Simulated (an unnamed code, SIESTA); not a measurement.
CuSn3 (P6_3/mmc, 8 atoms in the cell) computed with different codes at matched settings

Self-consistent single point.

```
CuSn3
1.0
    6.62288     0.00000     0.00000
   -3.31144     5.73558     0.00000
    0.00000     0.00000     5.00481
Cu Sn
2 6
Direct
  0.66667   0.33333   0.25000
  0.33333   0.66667   0.75000
  0.34469   0.17234   0.75000
  0.65531   0.82766   0.25000
  0.17234   0.34469   0.25000
  0.82766   0.65531   0.75000
  0.82766   0.17234   0.75000
  0.17234   0.82766   0.25000
```

Shared settings, as the unnamed code writes them: kpoints.mp_grid.grid = 3 3 4; magnetization.spin_orbit = true; scf.occupations.method = gaussian; scf.occupations.width = 0.1 eV. Potentials and cutoffs stand in the table.

```csv
code,model,pressure (GPa),largest force (eV/Å),cutoff
unnamed code,"PBEsol with spin-orbit coupling, PAW files made with PBE",-2.25,0.273,420 eV
SIESTA,"GGA PBEsol with spin-orbit coupling, numerical atomic orbitals DZP, PseudoDojo PBEsol fully relativistic norm-conserving potentials (rewritten from UPF to PSML)",–,0.252,grid 350 Ry
```

A dash marks a value that a program does not give, or that is left out as unsure.

The spread over the programs that give each value: largest force within 0.021 eV/Å.

SIESTA uses small atom-centred bases, whose incompleteness enters pressures, forces and empty levels differently from a plane-wave cutoff.

The starting cell comes from a database of computed structures (which also holds hypothetical and non-ambient phases and stackings), without a prior relaxation at this level.

Keys are those of the unnamed code.
